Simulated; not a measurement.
Structure of amorphous IGZO (In10Ga10Zn10O40) (periodic cell): The frame is taken from the quench, at a set temperature of 300 K (mean kinetic temperature of the stretch 305 K), run with the CHGNet potential and a short-range wall. O atoms were pushed apart under 1.9 Å during the dynamics, to hinder bonds among them. The volume is set by the preparation, not predicted. It is a model cell: composition and starting density were chosen by hand, and all elements were melted together. The stretch lasted under a few ps.

```xyz
70
Lattice="9.4926 0.0000 0.0000 0.0000 9.4926 0.0000 0.0000 0.0000 9.4926" Properties=species:S:1:pos:R:3 pbc="T T T"
In     0.5355     6.8429     6.6724
In     3.7341     5.2008     5.0782
In     5.0330     7.5971     2.2682
In     1.0454     3.7825     5.0699
In     5.7064     1.8842     5.7723
In     4.8631     0.8228     0.0832
In     7.5616     8.3197     4.7869
In     2.6822     1.3223     7.1149
In     2.7610     5.6381     1.0495
In     7.2974     4.5373     6.6871
Ga     6.4325     5.2800     0.4599
Ga     7.5323     2.5797     3.4503
Ga     8.0357     9.1530     1.8294
Ga     2.3940     2.3158     1.1389
Ga     9.2350     4.2617     1.7166
Ga     0.7111     7.0125     3.5291
Ga     9.4302     6.7900     0.2064
Ga     3.2097     7.5406     8.3260
Ga     2.1761     9.1166     1.6407
Ga     4.4068     3.6768     8.1147
Zn     8.6257     1.2304     6.5178
Zn     7.6078     2.3002     9.3303
Zn     1.2950     0.2797     4.3431
Zn     3.7682     1.4486     3.4815
Zn     0.7609     3.6018     8.2371
Zn     6.7371     8.3486     8.3833
Zn     7.4777     5.7478     3.6662
Zn     4.4145     8.4430     5.7745
Zn     0.3206     9.4921     8.6976
Zn     4.6374     3.9335     2.5734
O      8.1857     2.6863     1.6365
O      3.1920     7.7122     0.7490
O      6.3459     4.8163     2.2556
O      2.1504     0.8442     0.0081
O      0.9327     1.7274     5.5778
O      9.2079     1.8707     8.3855
O      7.0533     0.1827     6.4534
O      4.7885     1.8484     7.7466
O      5.1597     4.0432     6.2225
O      4.7905     8.6639     8.0088
O      5.6443     2.4093     3.6269
O      3.6972     0.6505     5.2725
O      2.9714     3.4655     4.2178
O      3.5720     6.7636     6.5471
O      7.0587     0.3059     0.3907
O      4.1605     2.7742     0.7484
O      6.4674     7.2342     0.6918
O      1.2783     3.6262     0.7210
O      3.8845     5.7883     2.9334
O      5.5060     8.1010     4.1892
O      0.9600     5.9386     1.9626
O      7.5924     6.2486     5.5567
O      0.1723     8.5548     1.0465
O      8.3389     5.2787     0.4470
O      9.4270     4.6728     6.7988
O      4.2514     0.1265     2.0934
O      1.9541     8.7621     7.4640
O      7.6999     2.8238     5.4719
O      8.1319     0.6549     3.4371
O      1.4957     6.3591     8.6173
O      6.6202     3.8996     8.5617
O      8.9775     4.1374     3.5794
O      0.1614     8.3254     5.1754
O      8.3656     7.4322     2.9617
O      1.4745     5.9347     4.8653
O      1.9997     8.3000     3.3319
O      4.5000     5.3331     9.1867
O      2.5996     3.4718     7.5383
O      8.5915     7.7649     8.1495
O      1.9290     1.3018     2.6672
```

These are PBE, scalar-relativistic without spin-orbit coupling (plane waves to 420 eV, PAW) values and carry that method's errors. Sampling: the zone centre alone; Fermi-Dirac width 0.02 eV; no spin polarisation.

**Question.** What static pressure (without the ions' kinetic part) does the frame have on this sampling and cutoff?

**Answer.** 1.08 GPa

**Question.** Give the forces on the atoms.

**Answer.** 
```csv
atom,Fx,Fy,Fz
In1,0.40,0.24,-0.24
In2,-0.38,1.48,0.71
In3,-0.47,-0.11,-0.59
In4,-1.00,0.18,-0.47
In5,-0.16,-0.30,-0.35
In6,0.04,-1.52,1.07
In7,-0.40,1.21,0.73
In8,-0.86,-0.79,-0.55
In9,0.25,-0.55,-0.68
In10,0.06,0.38,-0.61
Ga11,-0.46,1.04,-0.09
Ga12,1.04,-0.70,-0.65
Ga13,0.60,-0.08,1.00
Ga14,-0.44,-0.93,0.10
Ga15,0.58,-0.58,0.35
Ga16,0.15,0.22,0.30
Ga17,-0.02,0.38,-0.08
Ga18,0.06,0.21,-1.41
Ga19,0.39,-0.38,-0.13
Ga20,0.52,1.69,0.33
Zn21,1.01,0.98,-0.50
Zn22,-0.18,0.02,0.74
Zn23,-0.47,0.32,0.66
Zn24,0.42,0.14,0.41
Zn25,0.06,0.38,0.16
Zn26,-0.17,-0.24,-0.04
Zn27,-0.23,-0.99,-0.62
Zn28,-0.40,-1.28,0.51
Zn29,0.63,-0.27,-0.13
Zn30,0.63,-0.60,0.22
O31,-0.31,-0.08,0.06
O32,0.13,-0.41,-0.11
O33,0.38,0.18,0.91
O34,0.84,0.02,0.23
O35,-0.14,-0.30,1.13
O36,0.05,-0.47,-1.25
O37,-0.71,-0.15,-0.31
O38,-0.10,0.08,-0.12
O39,0.12,0.14,0.44
O40,0.22,0.09,0.57
O41,-0.41,0.04,0.24
O42,0.55,0.95,0.91
O43,0.29,-0.29,-0.43
O44,0.49,0.04,-0.63
O45,-0.85,1.15,-0.65
O46,0.15,0.66,0.76
O47,-0.63,-0.27,0.29
O48,-0.27,1.72,-0.27
O49,0.25,0.17,-0.32
O50,0.96,-0.29,0.65
O51,-1.12,0.05,-0.34
O52,-0.39,0.19,-0.49
O53,0.61,0.52,-0.68
O54,1.23,0.75,-0.62
O55,0.51,-0.43,0.63
O56,0.35,0.01,-1.36
O57,-0.58,0.66,0.03
O58,-0.69,-0.87,-0.02
O59,-0.54,-0.21,-0.24
O60,0.02,-0.24,0.52
O61,-0.49,-0.60,0.38
O62,-0.55,0.09,0.23
O63,-0.49,-0.43,0.47
O64,-0.60,-0.47,-0.06
O65,0.04,-0.80,0.57
O66,0.55,-0.02,-0.76
O67,-0.56,-0.45,0.27
O68,-0.09,-0.78,-0.41
O69,0.65,-0.33,0.27
O70,-0.06,0.89,-0.61
```
(forces in eV/Å)
